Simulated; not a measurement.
zinc-blende ZnS: the defect Mg on the Zn site (Mg_Zn)

Computed with PBE, PAW (plane waves to 420 eV). A supercell of 64 sites (2×2×2 repeats of a cell of 8 atoms) was used; the energies come from a 2×2×2 shifted sampling of its zone. Site at the start: the Zn site. Finite-size correction: monopole term and site-potential alignment. Dielectric constants: PBE linear response of the host. Host gap at this level: 2.01 eV. A cell of this size leaves errors of a few tenths of an eV. PBE underestimates the host's gap, which shifts levels and can delocalise carriers. Spin–orbit coupling is left out. Each state is the lowest found from its start.

Formation energies E_f are given with the Fermi level at the valence-band maximum. Chemical conditions: S-rich (Δμ(Zn) = -1.65 eV, Δμ(Mg) = -2.90 eV, bounded by MgS (Fm-3m); only phases computed here count, gases as isolated molecules at 0 K); Zn-rich (Δμ(Zn) = 0.00 eV, Δμ(Mg) = -1.24 eV, bounded by MgS (Fm-3m); only phases computed here count, gases as isolated molecules at 0 K). Reference phases: Mg: hcp Mg, Zn: hcp Zn.

Charges with a result: +1, 0, −1. Others weren't obtained, and one of them could lie lower, also by skipping a charge.

```csv
charge,moment (μB),largest move off a lattice site (Å),image correction with alignment (eV),"E_f, S-rich (eV)","E_f, Zn-rich (eV)"
+1*,quenched,0.08,–,–,–
0,not spin-polarised,0.08,0.00,0.11,0.11
−1*,quenched,0.08,–,–,–
```

* At this level the carrier isn't localised at the defect: at charge +1 holes occupy the valence band; at charge −1 electrons occupy the conduction band. Such a state is shallow or no state of the defect, and this cell gives it no level.

Starting moments that weren't kept: charge +1 began with 1 μB and ended with 0.0; charge −1 began with 1 μB and ended with 0.0.
